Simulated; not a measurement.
Results of PBE (plane waves, PAW) for 1T (CdI2-type) MgBr₂.

Settings: plane-wave cutoff 500 eV, scalar-relativistic PAW data made under PBE.

Computed at the level's own relaxed cell.

Q: What does this level give for the equilibrium volume per atom, lattice constant a and c axis length?

A: 
* **equilibrium volume per atom**: 31.55 Å³/atom
* **lattice constant a**: 3.883 Å
* **c axis length**: 7.250 Å

Note: the cell comes from a level without a dispersion term, which matters for the spacing of layers, chains or molecules; the volume lies 20 % above that of the published cell; the cell has widely spaced layers and the level no dispersion term, so their spacing and the moduli can rest on weak binding.

Computing time: around 90 core-seconds (rough).
